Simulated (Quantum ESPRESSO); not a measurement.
A working Quantum ESPRESSO input for In3Bi (P1, 4 atoms in the cell) (DFT, PBEsol, plane waves, PseudoDojo standard norm-conserving (PBESOL) pseudopotentials):

```fortran
&control
    calculation = 'scf'
    outdir = './work'
    pseudo_dir = './'
    verbosity = 'high'
    tprnfor = .true.
    tstress = .true.
/
&system
    ibrav = 0
    nat = 4
    ntyp = 2
    ecutwfc = 70
    occupations = 'smearing'
    smearing = 'marzari-vanderbilt'
    degauss = 0.0147
/
&electrons
    conv_thr = 1.0e-11
    mixing_beta = 0.7
/
ATOMIC_SPECIES
In   114.8180  In.upf
Bi   208.9804  Bi.upf
ATOMIC_POSITIONS crystal
In    0.01433300    0.50715300    0.48617900
In    0.50145400    0.00230300    0.50296500
In    0.48912100    0.49154300   -0.01664600
Bi   -0.00490800   -0.00100000    0.02750200
K_POINTS automatic
4 4 4  0 0 0
CELL_PARAMETERS angstrom
   4.85076000     0.00000000     0.00000000
   0.00000000     4.85076000     0.00000000
   0.00000000     0.00000000     4.85076000
```

The run converged in 11 iterations: free energy E − TS -7634.6876 eV; Fermi level (on the code's own zero) 10.36 eV; pressure -1.98 GPa; largest force (vector length) 0.134 eV/Å. Each of these slips is then made, one at a time:

(1) The line moves from `&electrons` to `&system`:
```diff
+    conv_thr = 1.0e-11
-    conv_thr = 1.0e-11
```

(2)
```diff
-    nat = 4
+    nat = 5
```

Q: Predict the outcome of each change.

A: 
(1) A keyword in the wrong namelist. The program stopped before any SCF iteration.
```
Error in routine  read_namelists (1):
bad line in namelist &system: "    conv_thr = 1.0e-11" (error could be in the previous line)
```

(2) An atom count that does not match the list of atoms. The program stopped before any SCF iteration.
```
Error in routine read_cards (5):
wrong number of columns in ATOMIC_POSITIONS
```

The starting cell comes from a database of computed structures (which also holds hypothetical and non-ambient phases and stackings), without a prior relaxation at this level. Its atoms were displaced at random from the sites of space group no. 221.

Left out of this page: 4 runs of the series outside the window shown, repeating another row's setting, or not comparable; 1 run of the series stopped by limits of time or memory.
